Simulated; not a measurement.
Amorphous silicon (Si72), 72 atoms at 2.34 g/cm³, one PBE-relaxed geometry, zone centre. Methods: PBE, scalar-relativistic without spin-orbit coupling; r2SCAN, scalar-relativistic without spin-orbit coupling. Plane waves to 420 eV (r2SCAN 500 eV). So small a spacing is near the smearing width and the bands' dispersion over the mesh, so it is a value of this cell and mesh. The higher rungs were started with moments on some atoms, which died out.

A CHGNet melt-quench gave the starting glass, which DFT then relaxed. The hot cell started wider than the set density and was brought back towards it in steps. It is the lowest in DFT energy of 2 quenches. It is a model cell: composition and starting density were chosen by hand, and all elements were melted together. No dispersion term was used. A short ab initio anneal came between quench and relaxation. Its density started from a set value of 2.34 and ended at 2.34 g/cm³. The quench (nominally 58 K/ps over its main leg) was far faster than any real one, so the model tends to hold more defects than a real film. A cell of this size samples the disorder only roughly. The volume was held where the preparation left it, at a PBE pressure of 1.2 GPa. Stress components on the final sampling reach 2.0 GPa. On a 2×2×2 Γ-centred mesh force components of up to 0.18 eV/Å stay, since the relaxation ran on one k-point at (1/4, 1/4, 1/4).

The relaxation ran on one k-point at (1/4, 1/4, 1/4). At PBE the gap is 0.10 eV on a 2×2×2 Γ-centred mesh, and the spacing at the zone centre alone 0.16 eV.

### Question
What zone-centre spacing does r2SCAN give, roughly?

### Answer
0.21 eV (+0.05 eV against PBE).

The highest filled and the lowest empty state spread over these numbers of atoms (participation numbers): PBE: 28.0 and 49.4; r2SCAN: 26.6 and 46.4.
